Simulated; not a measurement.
The reference is SrO in the rock salt structure (space group Fm-3m, No. 225; a = 5.195 Å). Axes: x, y, z lie along the cube axes.

Calculations: PBE (PAW; 420 eV plane waves; scalar-relativistic without spin-orbit coupling).

Modification: tensor shear ε_yz = +2.01 % (engineering shear γ = 0.0402), atoms relaxed at fixed cell.

Predict the stress tensor and what it implies for the stiffness.

Stress of the strained cell less that of the base (GPa, compression positive):
```
  -0.09    0.00    0.00
   0.00    0.03   -2.19
   0.00   -2.19    0.03
```

Then −Δσ/γ with γ = 2ε = 0.0402 gives secant stiffness values (nonlinear terms included at this strain): C44 ≈ 54 GPa.

As a check, the harmonic strain energy −½ V₀ Δσ:ε is 4.8 meV/atom; the computed energy rise is 4.8 meV/atom.

No phonon test of stability was made.
